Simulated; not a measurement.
Starting geometry of a relaxation of a model of amorphous In9Ga9Zn9O36H, as a machine-learned potential (CHGNet) left it. It is a model cell: composition and starting density were chosen by hand, and all elements were melted together. Formal charges leave 1 electron over.

```xyz
64
Lattice="9.2839 0.0000 0.0000 0.0000 9.2839 0.0000 0.0000 0.0000 9.2839" Properties=species:S:1:pos:R:3 pbc="T T T"
In     7.4066     1.6433     2.5327
In     6.6480     3.0635     6.1198
In     5.3998     6.2119     7.8742
In     2.2593     8.2783     6.8827
In     8.6524     5.9143     7.2934
In     4.2848     0.1978     0.8030
In     1.0264     8.0028     0.9087
In     2.5318     4.8432     8.3735
In     3.4378     5.6084     4.8407
Ga     2.9928     9.1583     4.0917
Ga     5.7964     7.9594     3.2975
Ga     8.6703     0.1585     7.9751
Ga     6.9560     6.0013     4.8122
Ga     4.3811     5.6701     1.5501
Ga     8.6433     3.1976     8.9778
Ga     0.8508     2.2983     6.4104
Ga     1.5224     1.7793     2.6042
Ga     4.5908     2.7873     3.5565
Zn     0.6079     6.7782     3.9003
Zn     5.2795     0.3281     7.1251
Zn     1.5267     4.8436     1.9442
Zn     2.4187     1.8964     8.7657
Zn     6.9859     7.8679     0.4629
Zn     7.6605     5.3607     1.6385
Zn     5.5530     2.9249     0.1175
Zn     9.1166     3.8998     4.1225
Zn     8.2831     9.1170     5.1247
O      0.4120     7.7325     7.9475
O      8.8471     3.5886     6.0686
O      8.3422     9.2148     0.5696
O      4.4169     1.5911     8.4908
O      0.3380     1.7857     8.2657
O      0.4504     4.7005     8.6422
O      2.2433     7.4826     4.7578
O      7.3166     6.1121     8.9485
O      4.2004     4.5818     3.0163
O      7.8813     3.3728     1.3404
O      4.4096     3.7497     5.5485
O      3.3723     6.2619     7.0362
O      7.0008     2.9317     8.1273
O      4.2262     8.6670     2.7335
O      8.4916     7.0001     5.3410
O      6.6722     5.2320     6.4923
O      7.4977     4.8395     3.5694
O      9.2334     2.0446     3.5438
O      3.0091     1.8136     3.7940
O      2.6694     6.1814     0.9010
O      6.2356     2.2278     4.2910
O      3.7994     0.0109     5.8742
O      5.3211     6.8534     4.7123
O      1.8669     2.9645     1.2128
O      5.3179     1.9432     1.8432
O      0.0996     6.4385     1.9988
O      7.2527     0.3215     6.7767
O      4.6156     4.6873     9.2043
O      2.4013     3.1080     7.0992
O      2.4386     9.1096     9.0166
O      5.9309     6.6976     1.8590
O      1.5934     9.1991     2.5973
O      1.5198     4.9179     3.9533
O      5.3266     8.2000     8.6611
O      7.3331     8.9347     3.4222
O      0.6983     0.4841     6.0119
H      3.6943     3.3284     6.1260
```

All values below come from PBE, scalar-relativistic without spin-orbit coupling (plane waves to 420 eV, PAW). Sampling: the zone centre alone; Fermi-Dirac width 0.02 eV; collinear spin, started from a total moment of 1 μB (the moments died out). One k-point is coarse where levels lie close to the Fermi energy, as here: forces can move by some tenths of an eV/Å on a denser mesh. The cell may change its shape at fixed volume.

Bonds are counted up to In-In 3.12 Å, In-Ga 2.90 Å, In-Zn 2.90 Å, In-O 2.50 Å, In-H 2.08 Å, Ga-Ga 2.68 Å, Ga-Zn 2.68 Å, Ga-O 2.30 Å, Ga-H 1.84 Å, Zn-Zn 2.68 Å, Zn-O 2.42 Å, Zn-H 1.84 Å, O-O 1.58 Å, O-H 1.16 Å, H-H 0.90 Å. Two cations that share two anions don't count as bonded, nor two that share one unless they lie closer than In-In 3.04 Å, In-Ga 2.82 Å, In-Zn 2.82 Å, Ga-Ga 2.61 Å, Ga-Zn 2.61 Å, Zn-Zn 2.61 Å.

Task: What does the relaxation do?

Result: The energy falls by 7 meV/atom in 13 steps, and the largest force component goes from 0.30 to 0.018 eV/Å. The calculation finished and met its thresholds. Stress components of up to 2.2 GPa stay. Mean coordination at one set of cut-offs (metal atoms count anions alone where O, N, F or Cl are present): In 5.33 to 5.22, Ga 4.22 to 4.22, Zn 4.22 to 4.22, O 3.47 to 3.44, H 1.00 to 1.00.

Task: Which 12 atoms move most, and how (Å, apart from the cell's own change and a common shift)?

Result: 
```
atom     dx     dy     dz
----  -----  -----  -----
O30   -0.37   0.26   0.13
Ga12  -0.24   0.06   0.20
O63    0.18  -0.04  -0.24
O28   -0.14   0.16   0.13
In7    0.18  -0.15  -0.01
Zn23  -0.01  -0.03   0.20
O37    0.16   0.03   0.04
Ga11  -0.08   0.06   0.12
In2    0.11  -0.09   0.03
In5   -0.05   0.09   0.11
O50    0.02   0.05   0.11
H64    0.00  -0.05  -0.11
```
